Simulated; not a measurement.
Cell and atoms of amorphous In6Ga12Zn6O33:

```
CELL_PARAMETERS angstrom
      8.88228    -0.01974    -0.27984
     -0.01974     9.07777    -0.27587
     -0.27984    -0.27587     9.00568
ATOMIC_POSITIONS crystal
  In 0.64873 0.39890 0.09953
  In 0.18175 0.42016 0.88480
  In 0.44902 0.91899 0.44390
  In 0.76430 0.06061 0.35320
  In 0.99092 0.97283 0.72015
  In 0.08405 0.78025 0.41564
  Ga 0.14869 0.13057 0.38760
  Ga 0.55844 0.55428 0.79915
  Ga 0.91947 0.62473 0.72110
  Ga 0.80886 0.03656 0.99852
  Ga 0.64299 0.89921 0.72135
  Ga 0.49750 0.25966 0.40638
  Ga 0.47293 0.14651 0.83468
  Ga 0.36910 0.56807 0.26518
  Ga 0.19755 0.43090 0.53870
  Ga 0.16221 0.73469 0.04306
  Ga 0.99968 0.31407 0.16924
  Ga 0.20897 0.05672 0.02856
  Zn 0.85198 0.43091 0.45093
  Zn 0.82415 0.68876 0.10651
  Zn 0.28909 0.71990 0.73348
  Zn 0.76549 0.29611 0.72374
  Zn 0.53392 0.83958 0.08369
  Zn 0.71019 0.69570 0.39344
  O  0.34852 0.49517 0.73588
  O  0.27863 0.18694 0.89202
  O  0.70147 0.27404 0.49016
  O  0.02633 0.73189 0.18621
  O  0.49957 0.73176 0.29068
  O  0.74308 0.50500 0.71231
  O  0.59509 0.99650 0.92756
  O  0.16392 0.18085 0.18667
  O  0.24843 0.59207 0.42929
  O  0.47921 0.39445 0.25864
  O  0.30772 0.25561 0.49326
  O  0.80700 0.20525 0.14790
  O  0.23715 0.94235 0.34860
  O  0.68747 0.88612 0.50109
  O  0.97861 0.03391 0.46425
  O  0.75578 0.90059 0.15383
  O  0.52690 0.08130 0.30267
  O  0.04453 0.42092 0.67085
  O  0.91493 0.64938 0.51098
  O  0.17055 0.86422 0.63424
  O  0.62623 0.61948 0.99952
  O  0.31330 0.87824 0.02371
  O  0.81789 0.11004 0.78708
  O  0.58090 0.32574 0.87762
  O  0.01828 0.98336 0.96533
  O  0.78001 0.52933 0.25945
  O  0.50625 0.73686 0.71232
  O  0.28244 0.56511 0.07440
  O  0.49845 0.04838 0.65219
  O  0.03418 0.33581 0.37728
  O  0.98390 0.40426 0.99808
  O  0.09850 0.66263 0.84983
  O  0.82927 0.81082 0.78131
```

Methods: PBE, scalar-relativistic without spin-orbit coupling; r2SCAN, scalar-relativistic without spin-orbit coupling. Neutral PBE cell, which sets geometry, pressure and energy: sampling: a 2×2×2 Γ-centred mesh; Fermi-Dirac width 0.02 eV; no spin polarisation.

The cell was made by melting and quenching with the CHGNet potential and then relaxed with DFT. O atoms were pushed apart under 1.9 Å during the dynamics, to hinder bonds among them. The hot cell started wider than the set density and was brought back towards it in steps. It is the lowest in DFT energy of 2 quenches. It is a model cell: composition and starting density were chosen by hand, and all elements were melted together. No dispersion term was used. Its density started from a set value of 5.84 and ended at 5.60 g/cm³. The quench (nominally 170 K/ps over its main leg) was far faster than any real one, so the model tends to hold more defects than a real film. A cell of this size samples the disorder only roughly. Volume and shape were free in the relaxation.

Task: Give the pressure, the energy against reference phases and the spacing of the highest filled and lowest empty levels.

Result: 
| Item | Value |
|---|---|
| Pressure on a 2×2×2 Γ-centred mesh | 0.14 GPa |
| Largest force and stress component on that mesh (the relaxation ran on the zone centre alone) | 0.15 eV/Å and 0.3 GPa |
| Energy relative to spinel ZnGa2O4 + bixbyite In2O3 (lowest mix at this level among the phases computed, not always the ambient ones) | 0.174 eV/atom |
| Gap on a 2×2×2 Γ-centred mesh (PBE) | 1.07 eV |
| Gap at the zone centre (PBE) | 1.10 eV |
| Gap at the zone centre (r2SCAN) | 1.57 eV |
| Distance between the nearest levels spread over more than a fifth of the atoms or a third of the atoms of their main element (six at least) (PBE, zone centre) | 1.10 eV |

Task: At PBE and the zone centre, how localised are the states just below and above the Fermi level (participation number: the atoms over which a state spreads)?

Result: The highest filled state is spread over 11.3 atoms' worth, largest on O55, with weights by element (charge in smoothed Voronoi cells) O 0.85, Zn 0.11, Ga 0.02. The lowest empty state is spread over 52.6 atoms' worth, largest on In1, with weights by element (charge in smoothed Voronoi cells) O 0.52, Ga 0.20, In 0.16.

Cut-offs for bonds: In-In 3.12 Å, In-Ga 2.90 Å, In-Zn 2.90 Å, In-O 2.66 Å, Ga-Ga 2.68 Å, Ga-Zn 2.68 Å, Ga-O 2.36 Å, Zn-Zn 2.68 Å, Zn-O 2.40 Å, O-O 1.58 Å. Two cations that share two anions don't count as bonded, nor two that share one unless they lie closer than In-In 3.04 Å, In-Ga 2.82 Å, In-Zn 2.82 Å, Ga-Ga 2.61 Å, Ga-Zn 2.61 Å, Zn-Zn 2.61 Å.
